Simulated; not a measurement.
Consider a (110) superlattice of 9 layers of BeS and 7 of ZnO (both in the zinc blende type), in-plane lattice that of BeS; the cell holds Be9S9Zn7O7 (ZnO held in this type, which need not be the stable form). Offsets are the edge of ZnO less that of BeS.

Methods: PBE (plane waves to 420 eV, PAW); HSE06 (plane waves to 420 eV, PAW). Geometries and values that name no level are of the first. No spin–orbit coupling; PBE gaps are too small against experiment. Its k-point mesh 7×5×1, Fermi–Dirac width 0.01 eV. HSE06 ran on meshes of its own (6×4×6); its edges and gaps are taken over the mesh and over extra points off it, mostly where PBE has its edges.

Question: Predict its period, gap and band alignment.

Answer: The period is 26.32 Å, the in-plane lattice vector is 3.448 Å and the strain of bulk ZnO held on this lattice, in plane and along the normal comes out as +5.58 %, then -4.29 %. The PBE gap of the superlattice over the mesh and listed points off it comes out as 0.47 eV. The valence offset, ZnO less BeS (PBE) comes out as -0.73 eV and the valence offset, ZnO less BeS (HSE06 edges on the PBE line-up) comes out as -1.26 eV.
